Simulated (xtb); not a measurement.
xtb 6.7.1, GFN2-xTB: Sc(Me)2(MeCp) (C[c-]1cccc1.[CH3][Sc+][CH3]), 22 atoms. The geometry is a generated start, not checked to be a minimum at this level.

```json
{
  "method": "GFN2-xTB",
  "--acc": "1 (default)",
  "--etemp (K)": "300 (default)",
  "detailed input (--input)": "none: ANC optimiser, Lindh (1995) Hessian, microcycle=20, maxdispl=1.0, hlow=0.01 (default)",
  "basis_functions": "55",
  "valence_electrons": "48"
}
```

```xyz
22

Sc     0.8308    -0.0796     0.5811
C      2.7773     0.7197    -0.2210
H      3.6476     0.0680    -0.0429
H      3.0697     1.6934     0.2020
H      2.7530     0.8725    -1.3124
C      0.4509     0.2807     2.7688
H     -0.1865    -0.4934     3.2271
H     -0.0833     1.2320     2.9430
H      1.3412     0.3400     3.4091
C     -2.0223     1.3520    -1.2163
C     -1.2370     0.1101    -0.8827
C     -1.5362    -0.8074     0.1497
C     -0.7005    -1.9435    -0.0020
C      0.1188    -1.7284    -1.1313
C     -0.2140    -0.4602    -1.6727
H     -2.0178     1.5161    -2.2925
H     -1.6200     2.2483    -0.7401
H     -3.0549     1.2371    -0.8906
H     -2.3732    -0.7296     0.8352
H     -0.8160    -2.8809     0.5292
H      0.7413    -2.4719    -1.6150
H      0.1309    -0.0749    -2.6258
```

Charge 0 and multiplicity 1 are set for this test and not shown to be the ground state.

The structure is relaxed from this start with --opt LEVEL for the levels crude, sloppy, loose, lax, normal, tight, vtight, extreme, once each. Up to the end of the extreme run atoms move by at most 0.96 Å along an axis.

Task: Choose the cheapest level whose final energy lies within 20 meV of that of extreme.

Result: normal: 55 cycles against 68, ending 0.16 meV above.

```
level    cycles  energy above the extreme run (meV)  gradient norm (eV/Å)
-------  ------  ----------------------------------  --------------------
crude         1                                  32                  0.12
sloppy        1                                  32                  0.12
loose         1                                  32                  0.12
lax           1                                  32                  0.12
normal       55                                0.16                 0.014
tight        56                                0.13                 0.014
vtight       68                          under 0.01                0.0020
extreme      68                                   —                0.0020
```
